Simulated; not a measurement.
A self-consistent single point of NiSb (P3m1, 4 atoms in the cell) with the unnamed code.

Level of theory: PBE (plane waves, PAW; the unnamed code).

The change in words: lattice scaled by 0.98; basis.ecutrho_ratio: default → 3. Reference geometry:
```
CELL_PARAMETERS angstrom
      1.95911    -3.39327     0.00000
      1.95911     3.39327     0.00000
      0.00000     0.00000     5.11461
ATOMIC_POSITIONS crystal
  Ni 0.00000 0.00000 0.50978
  Ni 0.00000 0.00000 0.00000
  Sb 0.33333 0.66667 0.25000
  Sb 0.66667 0.33333 0.75000
```

Reference input (self-consistent single point, DFT, PBE, plane waves, default PAW files): basis.ecutwfc = 30.9 Ry; kpoints.mp_grid.grid = 8 8 6; hamiltonian.xc = pbe; hamiltonian.pseudopotentials = {kind: paw} (the program's default PAW files); scf.occupations.method = gaussian; scf.occupations.width = 0.0073 Ry. This run's input differs from it in these lines:

Unnamed-code input:
```diff
@@ -3,5 +3,5 @@
   lattice:
-    - [1.95910500, -3.39326900, 0.00000000]
-    - [1.95910500, 3.39326900, 0.00000000]
-    - [0.00000000, 0.00000000, 5.11461000]
+    - [1.91992300, -3.32540400, 0.00000000]
+    - [1.91992300, 3.32540400, 0.00000000]
+    - [0.00000000, 0.00000000, 5.01231800]
   atoms:
@@ -13,2 +13,3 @@
   ecutwfc: 30.9 Ry
+  ecutrho_ratio: 3
 kpoints:
```

Output (repeated stretches shortened):

```
SCF iter   1: F=—  HF=-24649.180828 eV  |F-HF|=—  |Δ(HF+E_count)|=         —  Δρ=5.47e-3  dr2=1.27e-2  ethr=1.77e-3  ⟨swp⟩=6.6  Hψ=7909  notcnv=0  defer=8
all-band conjugate gradients solve this SCF's bands
preconditioner: auto → Kerker (q_TF=auto, 2.742 Å⁻¹)
SCF iter   2: F=—  HF=-24649.179501 eV  |F-HF|=—  |Δ(HF+E_count)|=   1.33e-3  Δρ=1.85e-3  dr2=1.77e-3  ethr=1.92e-5  ⟨swp⟩=2.0  Hψ=3336  notcnv=0  defer=8
   [... lines left out ...]
SCF iter   4: F=—  HF=-24649.179319 eV  |F-HF|=—  |Δ(HF+E_count)|=   3.75e-5  Δρ=1.48e-4  dr2=1.84e-5  ethr=7.62e-7  ⟨swp⟩=1.8  Hψ=2151  notcnv=0  defer=8
SCF iter   5: F=—  HF=-24649.179328 eV  |F-HF|=—  |Δ(HF+E_count)|=   9.93e-6  Δρ=4.91e-5  dr2=1.03e-6  ethr=2.79e-8  ⟨swp⟩=2.1  Hψ=2584  notcnv=0  defer=8
SCF iter   6: F=—  HF=-24649.179328 eV  |F-HF|=—  |Δ(HF+E_count)|=   1.21e-7  Δρ=1.20e-5  dr2=1.19e-7  ethr=1.52e-10  ⟨swp⟩=8.8  Hψ=10635  notcnv=0
SCF iter   7: F=-24649.179328 eV  HF=-24649.179328 eV  |F-HF|=2.66e-9  |Δ(HF+E_count)|=   1.73e-9  Δρ=3.82e-6  dr2=8.16e-9  ethr=1.52e-10  ⟨swp⟩=4.3  Hψ=6780  notcnv=0
SCF 1 converged in 7 iterations: F = -24649.179328 eV  dr2 = 8.16e-9
Free energy (F): -24649.179328 eV
Internal energy: -24649.170399 eV  (E = F + TS)
E sigma→0 (E₀):  -24649.174864 eV
Entropy (-TS):   -0.008929 eV (-2.232 meV/atom)
Fermi energy:    16.802211 eV
--- Forces (eV/Å), atoms counted from 1 ---
  atom   1  Ni    -0.00000000     0.00000000    -0.60746117
  atom   2  Ni     0.00000000     0.00000000     0.35259062
  atom   3  Sb     0.00000000    -0.00000000     0.12400342
  atom   4  Sb     0.00000000     0.00000000     0.13086513
--- Stress (GPa, compression-positive) ---
       14.511617       0.000000       0.000000
       -0.000000      14.511617       0.000000
        0.000000       0.000000      13.328646
  P = ⅓ Tr σ = 14.1173 GPa (141.173 kbar)
  The stress holds the Pulay correction, which leaves out the density cutoff's part. Without it, at fixed plane waves, as pw.x and ABINIT print it …
settings of this run that can trade accuracy for cost: basis.ecutrho_ratio < 4. Do not mix this run's numbers with those of runs without the same settings …
```

The run converged in 7 iterations. Against the reference run the free energy rises by 57.4 meV/atom, the pressure goes from 4.82 to 14.12 GPa and the largest force goes from 0.485 to 0.607 eV/Å. The full log also holds: “WARN basis.ecutrho_ratio = 3 (ecutrho = 1261.2477525015438 eV) is below the records' recommended cutoff”.

The starting cell has typed, rounded lattice constants, without a prior relaxation at this level. Its lattice was rescaled by up to half a per cent. One atom was moved a little off its site on purpose. For this run, on top of that: lattice scaled by 0.98. Spin polarisation is off. The unnamed code's pressure includes its estimate of the finite-basis (Pulay) stress. The cutoff lies below the one recommended for these files.
